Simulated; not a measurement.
The parent structure is SnTe in the rock salt structure (space group Fm-3m, No. 225; a = 6.409 Å). Axes: x, y, z lie along the cube axes.

(Cell as relaxed with PBE.)

Levels (PAW): PBE (420 eV, without spin-orbit coupling); r2SCAN (500 eV, no spin-orbit coupling).

Each level relaxes its own structure.

```json
[
 {"base": "volume per atom", "PBE": "32.91 Å³", "r2SCAN": "32.30 Å³"},
 {"base": "lattice parameter a", "PBE": "6.409 Å", "r2SCAN": "6.370 Å"},
 {"base": "band gap", "PBE": "0.05 eV", "r2SCAN": "0.13 eV"}
]
```

One thing is altered: tensile biaxial strain of 0.63 % in the plane normal to [111], as in epitaxy on a mismatched substrate; the out-of-plane cell vector and the atoms relax.

```json
[
 {"quantity": "volume per atom", "PBE": "33.13 Å³", "r2SCAN": "32.52 Å³"},
 {"quantity": "energy relative to the base (free energy F)", "PBE": "+0.5 meV/atom", "r2SCAN": "+0.6 meV/atom"},
 {"quantity": "pressure (mean of the normal stresses, compression positive)", "PBE": "-0.3 GPa", "r2SCAN": "-0.3 GPa"}
]
```

PBE's volume per atom lies 0.616 Å³ above r2SCAN's (1.9 %); the two agree on the pressure. Neither level is exact; r2SCAN is the comparison here, not a measurement.

With Te present, leaving out spin-orbit coupling can change the band edges. Stability against distortions was not tested. The final runs are not spin-polarised. The zero or small gap of SnTe can change with the level of theory.
